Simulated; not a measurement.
Band offset of AlN/GaN (110) on SiC by the potential line-up, from a (110) superlattice of 15 layers of AlN and 5 of GaN (both in the zinc blende type), in-plane lattice that of SiC; the cell holds Al15N20Ga5 (AlN and GaN held in this type, which need not be the stable form). Offsets are the edge of GaN less that of AlN.

Levels used, each named beside its values: PBE (plane waves to 420 eV, PAW); HSE06 (plane waves to 420 eV, PAW). Geometries and values that name no level are of the first. No spin–orbit coupling; PBE gaps are too small against experiment. Its k-point mesh 8×6×1, Fermi–Dirac width 0.01 eV. HSE06 ran on meshes of its own (6×5×6); its edges and gaps are taken over the mesh and over extra points off it, mostly where PBE has its edges.

| quantity (eV) | AlN | GaN |
|---|---|---|
| valence edge over the bulk's mean potential (HSE06) | 2.579 | 3.946 |
| conduction edge over the same (HSE06) | 7.079 | 6.844 |

In the superlattice the mean electrostatic potential energy in GaN lies -0.284 eV against that in AlN (PBE).

Q: Work out the offsets and the type of alignment.

A: Valence: 3.946 − (2.579) + (-0.284) = +1.08 eV. Conduction: 6.844 − (7.079) + (-0.284) = -0.52 eV. The junction is type I (straddling).
